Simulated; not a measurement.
A structure of zinc blende CdSe, (110) cell, strained to HgS (CdSe held in this type, which need not be the stable form; held in plane at the lattice of HgS) off equilibrium:

```yaml
crystal:
  lattice:
    - [4.23747, 0.00000, 0.00000]
    - [0.00000, 5.98996, 0.00000]
    - [0.00000, 0.00000, 4.47720]
  atoms:
    - { symbol: Cd, position: [0.00000, 0.00000, 0.00000] }
    - { symbol: Se, position: [0.50000, 0.25000, 0.00000] }
    - { symbol: Cd, position: [0.50000, 0.50000, 0.50000] }
    - { symbol: Se, position: [0.00000, 0.75000, 0.50000] }
```

Level of theory: PBE (plane waves to 420 eV, PAW). Spin–orbit coupling is left out. Its k-point mesh 7×5×7, Fermi–Dirac width 0.01 eV.

### Question
What forces act on the atoms (eV/Å, in the order given), and what is the pressure?

### Answer
```
atom     Fx      Fy     Fz
----  -----  ------  -----
Cd1   0.000  -0.352  0.000
Se2   0.000   0.352  0.000
Cd3   0.000  -0.352  0.000
Se4   0.000   0.352  0.000
```

Pressure: 2.45 GPa.
